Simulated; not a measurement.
# Cs2AgBiBr6: response to strain

The reference is Cs2AgBiBr6 (space group Fm-3m, No. 225; a = 11.479 Å). Axes: x, y, z lie along the cube axes.

Strains are applied to the cell and any free atomic positions relax.

Level of theory: PBE, no spin-orbit coupling.

Notes on the quantities. energy relative to the base: free energy F.

```json
[
 {"variant": "base", "hole mass": "0.21 mₑ along k, 0.82 mₑ across (at X)", "largest internal atomic displacement": "–", "band gap": "1.33 eV", "volume per atom": "37.81 Å³", "energy relative to the base": "0 meV/atom"},
 {"variant": "uniaxial strain ε_zz = −3.00 %", "hole mass": "0.19 mₑ along k, 0.61 mₑ across (at X)", "largest internal atomic displacement": "0.049 Å", "band gap": "1.16 eV", "volume per atom": "36.68 Å³", "energy relative to the base": "+3.9 meV/atom"},
 {"variant": "uniaxial strain ε_zz = −2.25 %", "hole mass": "0.19 mₑ along k, 0.65 mₑ across (at X)", "largest internal atomic displacement": "0.038 Å", "band gap": "1.19 eV", "volume per atom": "36.96 Å³", "energy relative to the base": "+2.1 meV/atom"},
 {"variant": "uniaxial strain ε_zz = −1.50 %", "hole mass": "0.20 mₑ along k, 0.70 mₑ across (at X)", "largest internal atomic displacement": "0.026 Å", "band gap": "1.24 eV", "volume per atom": "37.25 Å³", "energy relative to the base": "+0.9 meV/atom"},
 {"variant": "uniaxial strain ε_zz = −0.75 %", "hole mass": "0.20 mₑ along k, 0.75 mₑ across (at X)", "largest internal atomic displacement": "0.014 Å", "band gap": "1.28 eV", "volume per atom": "37.53 Å³", "energy relative to the base": "+0.2 meV/atom"}
]
```

Spin-orbit coupling, missing from the scalar runs, can matter with Bi. Effective masses come from finite differences of ±0.01 Å⁻¹. Along k means along the line from Γ to the band edge. No phonon test of stability was made.
